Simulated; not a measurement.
**Worked sum: adsorption energy of O on slab B, per atom**

Subject: the adsorption energy of O on slab B, per atom. Reaction: cell B + O (atom) → cell A. Negative: the products are lower in energy.

A: a slab of TiN (rock salt, Fm-3m) cut along (100), 65 atoms, square cell of 8.49 Å (72.1 Å²), symmetry P4mm within 0.02 Å, 8.6 Å thick under 16 Å of vacuum, in-plane vectors held at the crystal's; planes from bottom to top: Ti8N8 × 3 | Ti7N8 | Ti | O, its two faces unlike (dipole correction applied); added, foreign or displaced atoms, above the top plane: O bound to 1 Ti at 1.64 Å; partly filled levels (a metallic host or states in the gap) with PBE; against B it holds O more, on a cell with 16 atoms a plane. Spin state of A with PBE: run without spin.

B: a slab of TiN (rock salt, Fm-3m) cut along (100), 64 atoms, square cell of 8.49 Å (72.1 Å²), symmetry P4/nmm within 0.02 Å, 6.4 Å thick under 16 Å of vacuum, in-plane vectors held at the crystal's; planes from bottom to top: Ti8N8 × 4; all atoms within 0.5 Å of the crystal's sites, so no reconstruction; partly filled levels (a metallic host or states in the gap) with PBE; spin state with PBE: run without spin.

An isolated O atom (triplet) in a box of 11 × 11 × 12 Å.

Setting: static, neutral cells (PAW) whose structures rest at the PBE level. The program runs with its default PAW set. Other levels take these structures. The lattices are those relaxed with PBE, so at other levels the solids can be strained. Larger cells are relaxed from a start prepared with the learned potential CHGNet, on a coarser mesh till forces fall under 0.03 eV/Å, which some starts already meet. A dispersion term (D3(BJ), or D4 for r2SCAN) was computed beside these levels and is taken off wherever the name lacks it. Cell A has symmetry P4mm within 0.02 Å and got no random move, so less symmetric positions, which may lie lower, weren't tried.

Total energies of the cells in eV, at zero smearing width. They compare only within one column; the weights balance every element.

| cell | atoms | weight | r2SCAN |
|---|---|---|---|
| A: TiN(100) slab with O | 65 | +1 | -93133.86810 |
| B: TiN(100) slab | 64 | −1 | -92564.56649 |
| O (atom) | 1 | −1 | -563.14238 |

r2SCAN: (-93133.86810) − (-92564.56649) − (-563.14238) = -6.159 eV.

What follows from the r2SCAN value: Per mole of the reaction as written, -6.159 eV × 96.485 = -594.3 kJ.
